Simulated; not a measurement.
# PbO, response to strain

The parent structure is PbO (space group P4/nmm, No. 129; a = 3.970 Å, c = 4.705 Å).

Strains are applied to the cell and any free atomic positions relax.

Calculations: PBEsol-D3(BJ) (PAW; 420 eV plane waves; no spin-orbit coupling).

Notes on the quantities. pressure: mean of the normal stresses, compression positive.

```tsv
isotropic strain (%)	pressure (GPa)
-3	5.9
-2.4	?
-1.2	2.0
-0.6	1.0
0	0.0
```

Task: Fit P = P₀ − Bδ + Cδ² with δ = (1 + ε)³ − 1 to the rows shown and predict the withheld row.

Result: Least squares on the printed values gives P₀ = 0.0 GPa, B = 49.1 GPa (at held cell shape), C = 209 GPa (largest residual 0.0 GPa); this predicts 4.5 GPa, and the run gives 4.5 GPa, in agreement.

Whether these cells are dynamically stable was not tested.
